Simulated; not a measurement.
# PbS: response to strain

Consider PbS (space group Cmcm, No. 63; a = 4.1293 Å, b = 11.7356 Å, c = 4.2605 Å; a cell from a computed database, its experimental status unchecked; a layered crystal of double layers stacked along b, in which each Pb has five S neighbours at 2.68 to 2.97 Å).

Strains are applied to the cell and any free atomic positions relax.

The values are results of r2SCAN+rVV10, PAW, 500 eV (no SOC), earlier PAW set, not measurements.

Notes on the quantities. pressure: mean of the normal stresses, compression positive.

| isotropic strain (%) | pressure (GPa) |
|---|---|
| -1.83 | 2.9 |
| -1 | 1.5 |
| 0 | 0.0 |
| 0.43 | -0.5 |
| 1.31 | -1.5 |
| 3.71 | ? |
| 5.4 | -4.4 |

Fit P = P₀ − Bδ + Cδ² with δ = (1 + ε)³ − 1 to the rows shown and predict the withheld row.

Least squares on the printed values gives P₀ = 0.1 GPa, B = 45.6 GPa (at held cell shape), C = 114 GPa (largest residual 0.1 GPa); this predicts -3.7 GPa, and the run gives -3.5 GPa, 0.2 higher.

No phonon test of stability was made. This is not the structure that PbS has at room temperature and ambient pressure.
